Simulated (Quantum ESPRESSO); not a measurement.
Habitual settings against a tight run: MgSn5 (Cm, 6 atoms in the cell)

Self-consistent single point.

```yaml
crystal:
  lattice:
    - [6.41552, -1.73608, 0.00000]
    - [6.41552, 1.73608, 0.00000]
    - [-2.24216, 0.00000, 7.66425]
  atoms:
    - { symbol: Mg, position: [0.38898, 0.38898, 0.27765] }
    - { symbol: Sn, position: [0.99681, 0.99681, 0.00553] }
    - { symbol: Sn, position: [0.66979, 0.66979, 0.33251] }
    - { symbol: Sn, position: [0.05078, 0.05078, 0.60381] }
    - { symbol: Sn, position: [0.33422, 0.33422, 0.66507] }
    - { symbol: Sn, position: [0.72609, 0.72609, 0.94877] }
```

Computed with PBEsol, GBRV 1.5 ultrasoft (PBESOL) pseudopotentials (plane waves; Quantum ESPRESSO).

Base settings: ecutwfc = 40 Ry; ecutrho = 200 Ry; occupations = smearing; smearing = cold; degauss = 0.0099958 Ry; potentials = {Mg: mg_pbesol_v1.4.uspp.F.UPF, Sn: sn_pbesol_v1.4.uspp.F.UPF}; K_POINTS = automatic 5 5 2 0 0 0; conv_thr = 1e-10 Ry; mixing_beta = 0.4.

Tight run (finer mesh or higher cutoff; not a proven limit): ecutwfc: 40 Ry → 56 Ry; ecutrho: 200 Ry → 280 Ry; conv_thr: 1e-10 Ry → 7.3e-11 Ry; K_POINTS: automatic 5 5 2 0 0 0 → automatic 7 7 3 0 0 0. It gave Fermi level (on the code's own zero) 9.07 eV; pressure -5.36 GPa; largest force (vector length) 0.069 eV/Å.

Quick runs, as changes from the base:
- A: the base itself
- B: ecutwfc: 40 Ry → 20 Ry; ecutrho: 200 Ry → 100 Ry; K_POINTS: automatic 5 5 2 0 0 0 → automatic 2 2 2 0 0 0
- C: ecutwfc: 40 Ry → 32 Ry; ecutrho: 200 Ry → 160 Ry; K_POINTS: automatic 5 5 2 0 0 0 → automatic 2 2 2 0 0 0
- D: smearing: cold → mp; K_POINTS: automatic 5 5 2 0 0 0 → automatic 4 4 4 1 1 1

Energies are extrapolated to zero smearing width, which holds to low order in the width alone (under cold and Methfessel-Paxton smearing the free energy itself is taken).

Dashes: time of B, under 30 s.

The count of work is k-points × plane waves × bands × iterations; it is no time. Core times come from one kind of shared machine and are given to one figure; runs under 30 s give none.

The starting cell comes from a database of computed structures (which also holds hypothetical and non-ambient phases and stackings), without a prior relaxation at this level. Its lattice was rescaled by a random factor within 2.5 % of one. In the base run, with a pressure of about -5 GPa the cell is away from its equilibrium volume at this level. Without a gap this mesh is coarse (it stands for a supercell whose shortest vector is 16 Å).

| run | energy less tight (meV/atom) | pressure less tight (GPa) | largest miss in a force vector (eV/Å) | count of work / tight | core time / tight (rough) |
|---|---|---|---|---|---|
| A | 120.2 | 0.65 | 0.182 | 0.25 | 0.3 |
| B | 3118.4 | -38.69 | 0.380 | 0.027 | – |
| C | 6.6 | -7.57 | 0.397 | 0.063 | 0.10 |
| D | 135.6 | 0.50 | 0.136 | 0.27 | 0.3 |

Among the runs at the tight run's level, the energy misses run from 6.6 to 3118.4 meV/atom. The smallest, that of C, is a chance cancellation of errors and no sign of convergence: C has a lower cutoff and fewer k-points than A, and its pressure and forces are further off.

Left out of this page: 2 runs of the series outside the window shown, repeating another row's setting, or not comparable.
